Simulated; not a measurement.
Seebeck coefficient (μV/K, mean over directions) of n-type KNbO$_{3}$ (R3m) against carrier density, PBEsol with spin-orbit coupling, rigid bands. Computed gap 2.15 eV; densities at which minority carriers matter at this gap, or further valleys turn the trend, are left out. Conductivity mass 0.97 mₑ (harmonic mean over directions), N_c = 4.1e19 cm⁻³ at 300 K.

```json
[
 {"electron density": "1e16 cm⁻³", "300 K": "-963", "500 K": "-1059"},
 {"electron density": "1e17 cm⁻³", "300 K": "?", "500 K": "-860"},
 {"electron density": "1e18 cm⁻³", "300 K": "-567", "500 K": "?"},
 {"electron density": "3e18 cm⁻³", "300 K": "-473", "500 K": "-567"},
 {"electron density": "1e19 cm⁻³", "300 K": "-371", "500 K": "-464"},
 {"electron density": "3e19 cm⁻³", "300 K": "-282", "500 K": "-372"},
 {"electron density": "1e20 cm⁻³", "300 K": "-194", "500 K": "-276"},
 {"electron density": "3e20 cm⁻³", "300 K": "?", "500 K": "-197"},
 {"electron density": "1e21 cm⁻³", "300 K": "-85", "500 K": "-126"}
]
```

Problem. Complete the blanks.

Solution. 
- 1e17 cm⁻³, 300 K: -765
- 1e18 cm⁻³, 500 K: -662
- 3e20 cm⁻³, 300 K: -131

Rigid bands with a gap fixed in temperature, one relaxation time for all states, no polarons or phonon drag, and whether or not such doping can be reached.

Computed structure with no diffraction record at hand here (it may be known, metastable or hypothetical): KNbO3 (R3m).
